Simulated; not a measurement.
Starting structure for the (221) surface of NiAl in its 1x1 cell (cut with top plane Ni, bottom plane Al), outermost plane spacing 0.48 Å in the ideal cut.

```
CELL_PARAMETERS angstrom
      4.09047     0.00000     0.00000
      2.04524     6.13571     0.00000
      0.00000     0.00000    26.50000
ATOMIC_POSITIONS crystal
  Al 0.61111 0.77778 0.30899
  Ni 0.22222 0.55556 0.32718
  Al 0.83333 0.33333 0.34537
  Ni 0.44444 0.11111 0.36357
  Al 0.05556 0.88889 0.38176
  Ni 0.66667 0.66667 0.39995
  Al 0.27778 0.44444 0.41814
  Ni 0.88889 0.22222 0.43633
  Al 0.50000 0.00000 0.45452
  Ni 0.11111 0.77778 0.47271
  Al 0.72222 0.55556 0.49090
  Ni 0.33333 0.33333 0.50910
  Al 0.94444 0.11111 0.52729
  Ni 0.55556 0.88889 0.54548
  Al 0.16667 0.66667 0.56367
  Ni 0.77778 0.44444 0.58186
  Al 0.38889 0.22222 0.60005
  Ni 0.00000 0.00000 0.61824
  Al 0.61111 0.77778 0.63643
  Ni 0.22222 0.55556 0.65463
  Al 0.83333 0.33333 0.67282
  Ni 0.44444 0.11111 0.69101
```

Calculation: PBE (plane waves to 420 eV, PAW).

Slab: 22 atoms, Al11Ni11, 10.1 Å thick at the start (thin: gaps and levels are the slab's own); k 10x6x1, smearing 0.1 eV, dipole-corrected; all atoms relaxed; no symmetry held; no spin (magnetic order not tried), no spin-orbit, no U.

### Question
Which atoms move most when this structure relaxes, how far, and what energy is gained?

### Answer
the energy falls by 0.44 eV. Moves over a fifth of the largest (Å, atoms counted from 1):

| atom | Δx | Δy | Δz |
|---|---|---|---|
| Ni22 | 0.00 | 0.13 | -0.26 |
| Ni2 | 0.00 | -0.04 | 0.14 |
| Al1 | 0.00 | -0.06 | 0.11 |
| Al19 | 0.00 | -0.01 | 0.13 |
| Al3 | 0.00 | -0.05 | -0.11 |
| Ni20 | 0.00 | -0.05 | -0.10 |
| Al5 | 0.00 | 0.02 | -0.09 |
| Ni18 | 0.00 | -0.05 | 0.07 |
| Ni6 | 0.00 | 0.01 | 0.07 |
| Al17 | 0.00 | 0.00 | -0.06 |

Path of the relaxation:

```tsv
step	E − E_final (eV)	largest force component (eV/Å)
1	0.439	1.361
2	0.144	0.727
3	0.058	0.327
4	0.004	0.088
5	0.000	0.011
6	0.000	0.011
```
